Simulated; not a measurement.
For LaBr3 (P6₃/m, No. 176), rVV10 (PAW) gives:

```
Quantity                          Result
------------------------------  --------
equilibrium lattice constant a   8.012 Å
c axis length                    4.552 Å
bulk modulus B0                 30.9 GPa
```

Task: What does r²SCAN+SOC (plane waves, PAW) give for the same quantities?

Result: 
- lattice constant a: 8.074 Å (goes up by 0.8 %)
- lattice parameter c: 4.513 Å (falls by 0.9 %)
- bulk modulus: 27.6 GPa (decreases by 11 %)

Changes are worked out from the printed values.

Unless a cell is named, each level is at its own relaxed cell (rVV10 31.63, r²SCAN+SOC 31.85 Å³/atom).

The program's density-functional and Hartree–Fock values are scalar-relativistic unless marked +SOC, with PAW data made under PBE.
